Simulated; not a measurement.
System: antifluorite Rb2S. Method: r²SCAN (plane waves, PAW).

Settings: plane-wave cutoff 560 eV, 8×8×8 k mesh, Fermi–Dirac smearing 0.01 eV, scalar-relativistic PAW data made under PBE.

The cell is scaled about its equilibrium volume:

```
V (Å³/atom)  P (GPa)  direct gap at Γ (eV)  smallest gap on the k mesh (eV)
-----------  -------  --------------------  -------------------------------
36.749          1.24                 2.942                            2.489
37.531          0.78                 2.868                            2.445
38.313          0.37                 2.798                            2.402
39.095          0.00                 2.730                            2.360
39.877         -0.33                 2.665                            2.319
40.659         -0.63                 2.603                            2.279
41.441         -0.90                 2.543                            2.240
```

The fundamental gap (2.36 eV at the equilibrium volume, with added k points) lies elsewhere than Γ–Γ.

Spin–orbit coupling is not included.

The program is a quantum-chemistry and plane-wave code.
